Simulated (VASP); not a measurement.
## Lattice constant a of diamond and zinc-blende semiconductors: SCAN against PBE

VASP (plane waves, PAW); cells keep the symmetry of their structure type. Static lattice, each level at its own minimum.

Here x stands for PBE a and y for SCAN less PBE.

| solid | PBE a (Å) | SCAN less PBE (Å) | cut-off (eV) |
|---|---|---|---|
| BP | 4.547 | ? | 520 |
| BeS | 4.877 | -0.018 | 520 |
| ZnS | 5.448 | -0.078 | 520 |
| Si | 5.469 | -0.041 | 520 |
| GaP | 5.506 | -0.061 | 520 |
| ZnSe | 5.740 | -0.094 | 520 |
| Ge | 5.761 | -0.096 | 520 |
| CdS | 5.938 | -0.067 | 520 |
| InAs | 6.190 | -0.092 | 520 |

Problem. Using a straight line, estimate the missing y at x = 4.547 from the other rows, showing the fit.

Solution. With u = x - 5.6, the rows have u = -0.7230, -0.1520, -0.1310, -0.0940, 0.1400, 0.1610, 0.3380, 0.5900. Means: u 0.016125, y -0.0684. About the means, the sum of products is -0.060747 and the sum of squares of u is 1.0776; the slope is their ratio. Least squares gives y = -0.0675 - 0.05637·u. Residuals (row less fit): 0.0087, -0.0191, 0.0191, 0.0012, -0.0186, -0.0194, 0.0196, 0.0088; standard error 0.0182 (degrees of freedom: 6). The slope is -0.0564 with a standard error of 0.018. At the withheld row, u = -1.0530, so y = -0.0675 - 0.05637 × (-1.0530) = -0.0081 Å. The calculation gives -0.024 Å, 0.0159 Å below the prediction (20.4 % of the range of y in the table). The row lies outside the fitted rows, so this is an extrapolation. From the scatter of the fitted rows alone, a prediction at this place has a standard error of 0.0269 Å, so the miss is 0.6 times that.

CdS is here a metastable form; wurtzite is the usual one. The rows are a random draw from the solids of this series computed here; series whose standard error about the line passes 12 to 30 % of the range of y, or with no trend, aren't shown in this form.
